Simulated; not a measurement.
## The (20-23) surface of hcp Os in its 1x1 cell, outermost plane spacing 0.15 Å in the ideal cut

Method: PBE (plane waves to 420 eV, PAW).

Slab: 24 atoms, 10.3 Å thick at the start (thin: gaps and levels are the slab's own); k 14x4x1, smearing 0.1 eV, dipole-corrected; all atoms relaxed; held to the part of the start's symmetry that mesh and held atoms allow; no spin, no spin-orbit, no U.

```
Property                                                      Value
-----------------------------------  ------------------------------
surface energy (mean of both faces)                       3.69 J/m²
surface energy before relaxation                          3.91 J/m²
work function of the top face                               5.00 eV
energy released by relaxation                               0.83 eV
cost                                 around 27 core-minutes (rough)
```
